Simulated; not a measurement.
Consider ZnS in the zinc blende structure (space group F-43m, No. 216; a = 5.357 Å). Axes: x, y, z lie along the cube axes.

All numbers come from PBEsol (plane waves to 420 eV, PAW, no spin-orbit coupling).

Strains are applied to the cell and any free atomic positions relax; under biaxial strain the out-of-plane vector relaxes too.

One change was made to it. Results:

The valley order (the lowest conduction-band minima on the path, energy above the VBM, named in the base's zone) changes from Γ 2.09 eV; X along ⟨100⟩ 3.17 eV; L along ⟨111⟩ 3.24 eV to Γ 2.04 eV; X along [001] 3.12 eV; X along [100] 3.17 eV; L along [1-1-1] 3.20 eV; the energy hardly moves.

Q: Which of these changes matches the shifts?
A) biaxial strain +2.50 %, plane normal [001], relaxed out of plane
B) biaxial strain +0.50 %, plane normal [001], relaxed out of plane
C) biaxial strain −2.50 %, plane normal [001], relaxed out of plane

A: B, biaxial strain +0.50 %, plane normal [001], relaxed out of plane. For comparison, the valley order in the other runs: biaxial strain −2.50 %, plane normal [001], relaxed out of plane gives Γ 2.09 eV; X along [010] 2.96 eV; L along [111] 3.15 eV; X along [001] 3.27 eV; biaxial strain +2.50 %, plane normal [001], relaxed out of plane gives Γ 1.88 eV; X along [001] 2.93 eV; L along [1-1-1] 3.04 eV; X along [100] 3.20 eV.

The levels and masses belong to the bands next to the band gap. No phonon test of stability was made.

The program is an electronic-structure code.
